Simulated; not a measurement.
CuIr2S4, pressure series

The reference is CuIr₂S₄ in the spinel structure (space group Fd-3m, No. 227; a = 9.783 Å).

Cell and atoms are relaxed at each pressure.

Method: PBEsol/PAW, no SOC.

```tsv
pressure (GPa)	volume per atom (Å³/atom)
-2	16.988
-1	16.848
0	16.718
0.3	16.687
0.7	?
1.5	16.532
5	16.141
7.5	15.897
10	15.668
```

Question: Fit the third-order Birch–Murnaghan form P(V) = (3B₀/2)[(V₀/V)^(7/3) − (V₀/V)^(5/3)]·[1 + (3/4)(B₀′ − 4)((V₀/V)^(2/3) − 1)] (squares taken in P) to the rows shown and predict the withheld row.

Answer: Least squares on the printed values gives V₀ = 16.719 Å³/atom, B₀ = 130 GPa, B₀′ = 5.1; this predicts 16.631 Å³/atom, and the run gives 16.629 Å³/atom, 0.002 lower.

Load acts through the strain it causes; cell and atoms are relaxed under it. Stability against distortions was not tested. No other phases were tried under pressure. All final runs are without spin polarisation.
